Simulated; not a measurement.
# A short convergence ladder for AgGaSe2 (I-42d, 8 atoms in the cell)

```
CELL_PARAMETERS angstrom
     -3.00997     3.00997     5.46720
      3.00997    -3.00997     5.46720
      3.00997     3.00997    -5.46720
ATOMIC_POSITIONS crystal
  Ga 0.50000 0.50000 0.00000
  Ga 0.25000 0.75000 0.50000
  Ag 0.00000 0.00000 0.00000
  Ag 0.75000 0.25000 0.50000
  Se 0.87500 0.83500 0.46000
  Se 0.16500 0.62500 0.04000
  Se 0.37500 0.41500 0.54000
  Se 0.58500 0.12500 0.96000
```

Base method: LDA (PW92), default PAW files made with PBE (plane waves).

Base settings: basis.ecutwfc = 420 eV; kpoints.mp_grid.grid = 4 4 4; hamiltonian.xc = lda; hamiltonian.pseudopotentials = {kind: paw} (the program's default PAW files); scf.occupations.method = fermi_dirac; scf.occupations.width = 0.05 eV.

**Zone-centre phonons against the cutoff**

In this ladder: scf.occupations.method = fixed; scf.occupations.width = default; phonons.method = dfpt; phonons.dielectric = true; phonons.rigid_motions = translations.

The mesh stays at the base's, so the ladder's end is converged at best in this setting alone.

Frequencies are those of the unrelaxed cell, without the LO-TO term of polar crystals.

Only quantities that move along the ladder and can be compared are tabulated.

ε∞ and Born charges come from denser meshes that the program picks itself.

```csv
basis.ecutwfc,highest zone-centre frequency (cm⁻¹),lowest optical frequency (cm⁻¹),largest Born charge (mean of the diagonal) (e),mean ε∞
210 eV,238.5,34.2,2.723,9.166
250 eV,256.9,28.8,2.664,9.277
355 eV,248.9,32.9,2.680,9.283
420 eV,248.9,32.8,2.680,9.283
```

Coarsest basis.ecutwfc that holds the largest Born charge (mean of the diagonal) within 0.02 e of the last step, with all finer ones: 250 eV; the step before is off by 0.044 e.

Coarsest basis.ecutwfc that holds the mean ε∞ within 0.05 of the last step, with all finer ones: 250 eV; the step before is off by 0.12.

Coarsest basis.ecutwfc that holds the lowest optical frequency within 1 cm⁻¹ of the last step, with all finer ones: 355 eV; the step before is off by 3.9 cm⁻¹.

On the base run: the starting cell has typed, rounded lattice constants, without a prior relaxation at this level. Its lattice was rescaled by up to half a per cent.

Keys are those of the program.
